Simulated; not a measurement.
The reference is SiO₂ in the rutile structure (space group P4_2/mnm, No. 136).

```xyz
6
Lattice="4.1848 0.0000 0.0000 0.0000 4.1848 0.0000 0.0000 0.0000 2.6684" Properties=species:S:1:pos:R:3 pbc="T T T"
Si     2.0924     2.0924     1.3342
Si     0.0000     0.0000     0.0000
O      3.3733     3.3733     1.3342
O      1.2810     2.9038     0.0000
O      2.9038     1.2810     0.0000
O      0.8114     0.8114     1.3342
```

The values are results of r2SCAN (PAW; 500 eV plane waves; no SOC), earlier PAW set, not measurements.

One change was made to it. Results:

The band gap goes up by 1.395 eV (6.53 eV → 7.92 eV); the electron mass goes from 0.38 mₑ along c, 0.48 mₑ across (at Γ) to 0.25 mₑ along c, 0.81 mₑ across (at Γ); the valence-band top at Γ (three highest levels, from the VBM) becomes 0.00, -1.00, -1.00 eV (base: 0.00, -0.88, -0.88 eV); the gap character is still direct at Γ; the volume per atom falls by 0.90 Å³ to 6.89 Å³.

### Question
Which of these changes matches the shifts?
A. pressure 3 GPa
B. pressure 50 GPa
C. pressure 100 GPa
D. pressure −2 GPa

### Answer
B, pressure 50 GPa. For comparison, the band gap in the other runs: pressure 100 GPa gives 8.06 eV; pressure −2 GPa gives 6.42 eV; pressure 3 GPa gives 6.69 eV.

Load acts through the strain it causes; cell and atoms are relaxed under it. Effective masses come from finite differences of ±0.01 Å⁻¹. Whether these cells are dynamically stable was not tested. No other phases were tried under pressure.
